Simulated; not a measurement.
Level of theory: PBE (plane waves to 420 eV, PAW).

Electrostatic potential energy of an electron, averaged over planes parallel to the surface, in eV from the Fermi level, for the (11-21) surface of MoP in its 1x1 cell (cut with top plane Mo, bottom plane P), outermost plane spacing 0.72 Å in the ideal cut:

(z (Å), V (eV)): (3.66, 5.01); (3.94, 5.01); (4.22, 5.01); (4.50, 5.01); (4.78, 5.01); (5.06, 5.01); (5.34, 5.00); (5.62, 4.99); (5.91, 4.96); (6.19, 4.90); (6.47, 4.77); (6.75, 4.49); (7.03, 3.87); (7.31, 2.55); (7.59, -0.21); (7.87, -3.56); (8.16, -6.55); (8.44, -9.08); (8.72, -10.63); (9.00, -12.18); (9.28, -12.92); (9.56, -12.49); (9.84, -11.61); (10.12, -10.72); (10.41, -10.78); (10.69, -11.13); (10.97, -11.18); (11.25, -11.51); (11.53, -11.38); (11.81, -11.32); (12.09, -11.57); (12.37, -11.34); (12.66, -11.37); (12.94, -11.13); (13.22, -10.95); (13.50, -11.35); (13.78, -11.26); (14.06, -11.37); (14.34, -11.30); (14.62, -10.92); (14.91, -11.23); (15.19, -11.12); (15.47, -11.17); (15.75, -11.32); (16.03, -11.09); (16.31, -11.61); (16.59, -11.86); (16.87, -11.87); (17.16, -11.54); (17.44, -10.46); (17.72, -10.29); (18.00, -11.93); (18.28, -13.61); (18.56, -13.35); (18.84, -9.99); (19.12, -4.40); (19.41, 0.20); (19.69, 2.32); (19.97, 3.27); (20.25, 3.71); (20.53, 3.93); (20.81, 4.03); (21.09, 4.07); (21.37, 4.10); (21.66, 4.11); (21.94, 4.11); (22.22, 4.12); (22.50, 4.12); (22.78, 4.12)

Model: 16-atom slab, Mo8P8, 10.8 Å thick at the start, 9x9x1 mesh, Fermi-Dirac 0.1 eV, dipole correction, all atoms relaxed; no symmetry held; no spin, no spin-orbit, no U.

Q: The surface cell has an area of 20.11 Å². What dipole along the normal does the step between the two vacuum levels imply?

A: the top vacuum level lies 0.89 eV below the bottom one; p = −ε₀ A ΔV (ε₀ = 0.005526 e/(V·Å)) gives 0.10 e·Å a cell.
